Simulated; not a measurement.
How the equilibrium lattice constant a of 1T (CdI2-type) MgBr2 moves with the method

No measured value is used here.

Question: Put these levels in order of the equilibrium lattice constant a that they give for 1T (CdI2-type) MgBr2, smallest first: LDA, PBE, rVV10, r²SCAN-D4.

Answer: LDA (3.764 Å), r²SCAN-D4 (3.835 Å), rVV10 (3.870 Å), PBE (3.883 Å)

PBE: the cell comes from a level without a dispersion term, which matters for the spacing of layers, chains or molecules. LDA: LDA has no dispersion term either, though it tends to give short spacings of layers, chains or molecules. The program's density-functional and Hartree–Fock values are scalar-relativistic unless marked +SOC, with PAW data made under PBE.
